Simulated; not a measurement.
SiO2 (C2/c, No. 15)

Method: r²SCAN (plane waves, PAW).

Numerical settings: plane-wave cutoff 500 eV, 8×8×6 k mesh (along the axes of the cell as run), Fermi–Dirac smearing 0.05 eV, scalar-relativistic PAW data made under PBE.

Cell: relaxed at this level.

| Quantity | Value |
|---|---|
| equilibrium volume per atom | 11.46 Å³/atom |
| band gap | 6.53 eV (on the SCF k mesh) |

Note: the relaxation could not lower the start's symmetry, so the cell can be a saddle point above a distorted one.
